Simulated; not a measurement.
**The (110) surface of zinc-blende GaAs in its 1x1 cell (cut with top plane As + Ga, bottom plane As + Ga), outermost plane spacing 2.03 Å in the ideal cut**

These are PBE (plane waves to 420 eV, PAW) values and carry that method's errors.

Model: 12-atom slab, As6Ga6, 10.2 Å thick at the start (thin: gaps and levels are the slab's own), 6x5x1 mesh, Fermi-Dirac 0.025 eV, dipole correction, all atoms relaxed; symmetry of the start imposed; no spin, no spin-orbit, no U.

The surface energy (mean of both faces) comes out as 0.56 J/m² and the surface energy before relaxation is 1.02 J/m². The ionisation potential (bulk valence edge below the top vacuum level) comes out as 4.91 eV. The electron affinity (the ionisation potential less the bulk band gap) is 4.75 eV and the energy released by relaxation is 1.35 eV. The cost is about 4 core-minutes (a rough figure).
